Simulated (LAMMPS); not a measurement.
Consider a symmetric tilt boundary about [001] in SiC (zinc blende), boundary plane (310) of one grain on (3-10) of the other (0 K).

All values are model results, not measurements: classical force field (static), pair style tersoff, file SiC_1994.tersoff; code LAMMPS.

* **boundary energy (lowest found)**: 3.74 J/m²
* **excess volume**: 0.65 Å
* **Σ**: 5
* **rotation about the axis**: 36.87 °
* **disorientation (full cubic symmetry)**: 36.87 °
* **largest excess energy of an atom**: 1.3 eV
* **lattice constant at 0 K**: 4.280 Å
* **cost**: very roughly 13 core-minutes

Potential: file SiC_1994.tersoff of the LAMMPS distribution; its header cites Tersoff, Phys Rev B, 49, 16349 (1994).

Caution: the lowest energy was reached by 1 of 33 starts, so a lower structure may have been missed. Caution: in zinc blende a boundary also has a polarity, which the axes of the two grains fix.
